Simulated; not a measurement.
We consider tetragonal perovskite PbTiO3, described by PBE+SOC (plane waves, PAW).

Run with plane-wave cutoff 520 eV, 10×10×8 k mesh (along the axes of the cell as run), Fermi–Dirac smearing 0.01 eV, PAW data made under PBE.

Shape and atoms are relaxed at each volume.

Pressure at four volumes; x = ln(V/14.142 Å³). One pressure is withheld.

```json
[
 {"V (Å³/atom)": "13.576", "x": "-0.0408", "P (GPa)": "?"},
 {"V (Å³/atom)": "13.859", "x": "-0.0202", "P (GPa)": "0.92"},
 {"V (Å³/atom)": "14.142", "x": "0.0000", "P (GPa)": "-0.01"},
 {"V (Å³/atom)": "14.707", "x": "0.0392", "P (GPa)": "-1.66"}
]
```

Pass a parabola P(x) through the three rows shown, estimate the bulk modulus and its pressure derivative near zero pressure, and predict the withheld pressure.

Slopes between the rows: (-0.01 − (0.92))/(0.0000 − (-0.0202)) = -46.04 and (-1.66 − (-0.01))/(0.0392 − (0.0000)) = -42.09 GPa. Their difference over the span 0.0594 is c = 3.95/0.0594 = 66.5 GPa, so P(x) = 0.92 + (-46.04)(x − (-0.0202)) + 66.5 (x − (-0.0202))(x − (0.0000)). At the middle row B = −dP/dx = −[-46.04 + 66.5 × 0.0202] = 44.7 GPa, and B′ = dB/dP = 2c/B = 3.0. At x = -0.0408 the parabola gives 1.92 GPa; the run gives 1.83 GPa. The Birch–Murnaghan fit to the energies at all volumes has B0 = 44.1 GPa and B′ = 1.5.

Note: the cell is over a tenth larger than the published one (another phase or state, or a fault of the published cell, is possible); the bulk modulus comes from volumes at which shape and atoms were relaxed.
